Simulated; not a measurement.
An input (PBEsol, PAW, 420 eV (scalar-relativistic without spin-orbit coupling), earlier PAW set):

Input:
```yaml
crystal:
  lattice:
    - [4.9168163431, 0, 0]
    - [0, 3.6982219886, 0]
    - [0, 0, 7.0079973803]
  atoms:
    - { symbol: Ni, position: [0.5421546539, 0.25, 0.7925528947] }
    - { symbol: Ni, position: [0.0421546539, 0.25, 0.7074471053] }
    - { symbol: Ni, position: [0.4578453461, 0.75, 0.2074471053] }
    - { symbol: Ni, position: [0.9578453461, 0.75, 0.2925528947] }
    - { symbol: Ni, position: [0.1714424144, 0.25, 0.0602894768] }
    - { symbol: Ni, position: [0.6714424144, 0.25, 0.4397105232] }
    - { symbol: Ni, position: [0.8285575856, 0.75, 0.9397105232] }
    - { symbol: Ni, position: [0.3285575856, 0.75, 0.5602894768] }
    - { symbol: Si, position: [0.7083625018, 0.25, 0.1134046635] }
    - { symbol: Si, position: [0.2083625018, 0.25, 0.3865953365] }
    - { symbol: Si, position: [0.2916374982, 0.75, 0.8865953365] }
    - { symbol: Si, position: [0.7916374982, 0.75, 0.6134046635] }
basis: { ecutwfc: 420, ecutrho_ratio: 4, xc_grid: 2, fft_grid_basis: typed }
kpoints: { mp_grid: { grid: [8, 10, 6] } }
hamiltonian:
  xc: pbesol
  dispersion: none
  pseudopotentials: { paw: { folder: ./paw }, kind: paw }
scf: { occupations: { method: fermi_dirac, width: 0.05 } }
relax: { f_tol: 0.005, max_steps: 50, cell: { stress_tol: 0.01, sigma_target: [0, 0, 2, 0, 0, 0] } }
output: { forces: true, stress: true }
checkpoint: { write: state.ck, write_every: 1000 }
```

Task: Which symmetry and how many k-points will the program report, and about how many plane waves at Γ?

Result: Space group Pnma (ITA 62) with 8 operations, k-points 120 of 480, and 2483 plane waves at Γ.

Load acts through the strain it causes; cell and atoms are relaxed under it. sigma_target is in GPa, compression positive, in the order xx, yy, zz, yz, xz, xy. Beyond what the load breaks, stability against distortions was not tested. The final runs are not spin-polarised. The input cell is that of Ni2Si relaxed without load (space group Pnma, No. 62; non-magnetic); the run then puts it under uniaxial stress, 2 GPa compression along z.
